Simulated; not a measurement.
# bcc W (1 1 0) on monoclinic HfO2 (0 1 0), 2 La on Hf sites of the substrate and one O taken out at each interface (film strained to the substrate, started from cuts of the bulks and a machine-learned relaxation; slabs La4Hf8O22 and W16, which can lie off the formulas)

A periodic stack without vacuum, bcc W (1 1 0) on monoclinic HfO2 (0 1 0), 2 La on Hf sites of the substrate and one O taken out at each interface (film strained to the substrate, started from cuts of the bulks and a machine-learned relaxation; slabs La4Hf8O22 and W16, which can lie off the formulas): substrate slab La4Hf8O22, film W16, surface cells [[0, 1], [-1, 0]] and [[-2, 0], [-3, -2]], film strained by -3.0 and -2.1 %, outermost planes Hf/Hf and W/W as cut, which need not be the usual terminations and can put a slab off its formula.

The start was prepared with a machine-learned potential, and the result is one local minimum, with the in-plane cell held and forces under 0.04 eV/Å; the film can end far from its bulk form.

Calculation: PBE (plane waves to 420 eV, PAW). Scalar-relativistic, without spin–orbit coupling; the runs are not spin-polarised. Its k-point mesh 5×5×1, Fermi–Dirac width 0.05 eV.

| Property | Value |
|---|---|
| interface area | 27.2 Å² |
| period | 29.08 Å |
| heights between the nearest atoms of the two slabs at the two interfaces | 1.86 and 1.88 Å |
| La–W contacts across the interfaces within 1.22 times the sum of covalent radii | 13, mean 3.75 Å |
| O–W contacts across the interfaces within 1.22 times the sum of covalent radii | 2, mean 1.88 Å |

```xyz
50
Lattice="5.3527 -0.0020 -0.0072 0.8670 5.0816 -0.2725 -2.5217 -2.7806 29.2772" Properties=species:S:1:pos:R:3 pbc="T T T"
La     2.0123     2.8666     1.0288
Hf     4.4941     3.7160     6.4001
Hf     1.7746     3.4781     4.4127
La     4.2807     1.3163     3.5089
O      5.4422     4.5956     4.6583
O      2.7560     4.7831     5.7082
O      3.8078     1.2935     0.8706
O      0.5282     2.2585     5.6362
O      0.9384     2.1365     2.9321
O      3.0543     3.7579     2.8614
O      3.1808     2.2723     5.3907
Hf     1.8780     1.4667     7.0299
Hf     4.5109     3.9658    11.6439
Hf     1.8127     3.8834     9.4973
Hf     4.5660     1.5788     9.1486
O      1.0149     0.5077     8.6274
O      4.5246    -0.1172    10.3401
O      1.8153    -0.0859    11.3268
O      3.7162     0.4528     7.6566
O      0.5881     2.5347    10.7231
O      0.4419     2.9538     8.0463
O      3.1319     2.9387     8.0332
O      3.2520     2.5232    10.5820
Hf     1.9120     1.7751    12.2239
La     3.9888     1.5072    17.6763
La     2.0038     4.1766    14.9388
Hf    -0.7638     1.8375    14.3039
O      1.2180     1.0918    14.1079
O      0.6644    -3.5697    18.4208
O      3.7051     0.6700    12.9315
O     -1.5230     2.9460    15.8725
O      0.4504     3.2255    13.1943
O      3.1954     3.1372    13.1953
O      4.6062     0.3836    15.7842
W      3.2472    -3.3906    20.9430
W      0.5669    -3.4375    20.2800
W      2.3153    -0.8714    20.7584
W     -0.3443    -0.8464    20.7547
W      1.4343    -2.0201    23.0294
W     -1.2083    -2.0193    23.0407
W      0.5406     0.5385    22.9070
W      3.1859     0.5408    22.9088
W     -0.3327    -0.6242    25.2599
W      2.3219    -0.6320    25.2557
W     -2.1349    -3.1318    25.4032
W      0.5620    -3.1351    25.4189
W      3.2140     0.7905    27.3905
W      0.5592     0.7894    27.3670
W      1.4372    -1.7276    28.2738
W     -1.2724    -1.7707    27.5513
```
